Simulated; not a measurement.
CdI2: response to strain

Start from CdI2 in the CdI2 type structure (space group P-3m1, No. 164; a = 4.242 Å, c = 6.822 Å; layered, stacked along the Cartesian z axis).

Strains are applied to the cell and any free atomic positions relax.

Method: PBE-D3(BJ) (plane waves to 420 eV, PAW, scalar-relativistic without spin-orbit coupling).

Notes on the quantities. energy relative to the base: free energy F; pressure: mean of the normal stresses, compression positive.

```csv
variant,volume per atom,energy relative to the base,pressure
base,35.44 Å³,0 meV/atom,0.0 kbar
isotropic strain −3.00 %,32.35 Å³,+20 meV/atom,22.9 kbar
isotropic strain −2.50 %,32.85 Å³,+14 meV/atom,18.2 kbar
isotropic strain −1.50 %,33.87 Å³,+4.6 meV/atom,9.9 kbar
isotropic strain −0.50 %,34.91 Å³,+0.5 meV/atom,3.0 kbar
isotropic strain +0.50 %,35.98 Å³,+0.5 meV/atom,-2.7 kbar
isotropic strain +1.00 %,36.52 Å³,+1.8 meV/atom,-5.3 kbar
isotropic strain +1.50 %,37.06 Å³,+3.9 meV/atom,-7.4 kbar
isotropic strain +2.50 %,38.17 Å³,+10 meV/atom,-11.3 kbar
isotropic strain +3.00 %,38.73 Å³,+15 meV/atom,-12.9 kbar
```

Whether these cells are dynamically stable was not tested.

The program is a code for electronic structure.
